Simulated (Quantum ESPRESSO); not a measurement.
Troubleshooting Quantum ESPRESSO: a failed run on Pd (Fm-3m, 1 atom in the cell). The aim is a self-consistent single point with DFT, PBEsol, plane waves, GBRV 1.5 ultrasoft (PBESOL) pseudopotentials.

Cell that was meant: a = 2.7699 Å, b = 2.7699 Å, c = 2.7699 Å, α = 60.00°, β = 60.00°, γ = 60.00°.

Part of the input:

```fortran
&control
   calculation = 'single-point',
   prefix = 'run',
   outdir = './out',
   pseudo_dir = './',
```

The program printed (abridged):

```
     This program is part of the open-source Quantum ESPRESSO suite
     for quantum simulation of materials; please cite

 %%%%%%%%%%%%%%%%%%%%%%%%%%%%%%%%%%%%%%%%%%%%%%%%%%%%%%%%%%%%%%%%%%%%%%%%%%%%%%
     Error in routine  control_checkin (1):
      calculation "single-point" not allowed
 %%%%%%%%%%%%%%%%%%%%%%%%%%%%%%%%%%%%%%%%%%%%%%%%%%%%%%%%%%%%%%%%%%%%%%%%%%%%%%

     stopping ...
```

Read the log: what does the program object to, and what is the fix?

The fault is a value that the program does not know. The key takes a closed list of words, and names differ between codes. To fix it, use one of the words that the key accepts. The program stopped before any SCF iteration.

An input that runs soundly differs in these lines (not the only fix; some lines may just follow from the change or write a value another way):
```diff
-   calculation = 'single-point',
+   calculation = 'scf',
```

With that input, the run converged in 13 iterations: free energy E − TS -2702.6293 eV; Fermi level (on the code's own zero) 18.12 eV; pressure -5.04 GPa; size of the cell's spin moment 0.19 μB; site moments (μB, in the program's spheres or projections) Pd 0.20 (DFT, PBEsol, plane waves, GBRV 1.5 ultrasoft (PBESOL) pseudopotentials).

On the sound input: the starting cell comes from a database of computed structures (which also holds hypothetical and non-ambient phases and stackings), without a prior relaxation at this level. The moment shrank to a small part of its start. Real Pd is a paramagnet without an ordered moment, close to ferromagnetism, so the small moment that is left here is a result of this calculation and not a property of the metal. With a pressure of about -5 GPa the cell is away from its equilibrium volume at this level.
